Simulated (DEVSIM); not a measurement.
System: abrupt InP n-p junction, at 300 K.

```tsv
layer (left to right)	material	thickness (μm)	Nd (cm⁻³)	Na (cm⁻³)	τn (s)	τp (s)
1	InP	11.0	2.3e15	-	9.9e-10	9.9e-10
2	InP	49.0	-	1.3e17	9.9e-10	9.9e-10
```

Left contact: ohmic. Right contact: ohmic. Voltage is applied to the left contact. Recombination: SRH at mid-gap, radiative, Auger. Mobility is μmin + (μ − μmin)/(1 + (N/Nref)^α).

The device is made up for the run: typed textbook-type constants, with dimensions and the other settings drawn at random. Values at 300 K.

```tsv
parameter	InP
gap (eV)	1.344
affinity (eV)	4.38
permittivity	12.5
Nc (cm⁻³)	5.7e17
Nv (cm⁻³)	1.1e19
μn (cm²/Vs)	5200
μp (cm²/Vs)	170
μn,min	400
μp,min	10
Nref,n	3e17
Nref,p	4.9e17
αn	0.47
αp	0.62
B (cm³/s)	1.2e-10
Cn (cm⁶/s)	9e-31
Cp (cm⁶/s)	9e-31
```

Model (solved in DEVSIM): 1D drift-diffusion, Boltzmann statistics, complete ionisation; no tunnelling, impact ionisation, image-force lowering or self-heating.

The minority lifetime in layer 2 was swept, all else fixed.

```tsv
minority lifetime in layer 2 (s)	dark forward voltage at 100 A/cm² (V)	dark forward voltage at 1 A/cm² (V)
3e-11	___	0.881
9.9e-11	1.281	0.884
3e-10	1.286	0.886
9.9e-10	1.290	0.887
3e-9	1.291	0.887
9.9e-9	1.289	0.888
3e-8	1.286	0.888
```

### Question
Complete the blanks.

### Answer

- 3e-11, dark forward voltage at 100 A/cm² (V): 1.273
